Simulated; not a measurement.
Band offsets of CdS less GaAs at a (110) junction, both in the zinc blende type (CdS held in this type, which need not be the stable form) on the lattice of GaAs, plain interfaces, from a 7/7 superlattice relaxed at PBE. r2SCAN ran on that geometry. HSE06 ran only on the bulk cells of GaAs and strained CdS at their PBE geometries, on coarser meshes, and takes the potential line-up across the junction from PBE.

Methods: PBE (plane waves to 420 eV, PAW); r2SCAN (plane waves to 500 eV, PAW); HSE06 (plane waves to 420 eV, PAW). Geometries and values that name no level are of the first. Spin–orbit coupling is left out; PBE gaps are too small against experiment. Its k-point mesh 8×6×1, Fermi–Dirac width 0.01 eV. HSE06 ran on meshes of its own (5×4×5); its edges and gaps are taken over the mesh and over extra points off it, mostly where PBE has its edges.

```csv
level,valence offset (eV),conduction offset (eV),alignment
PBE,-0.96,-0.13,type II
r2SCAN,-1.06,-0.25,type II
"HSE06 edges, PBE line-up",___,___,___
```

Problem. Complete the blanks.

Solution. 
- HSE06 edges, PBE line-up, valence offset (eV): -1.22
- HSE06 edges, PBE line-up, conduction offset (eV): -0.22
- HSE06 edges, PBE line-up, alignment: type II

Against the last row, PBE's valence offset differs by +0.26 eV and its conduction offset by +0.09 eV (PBE less that row).
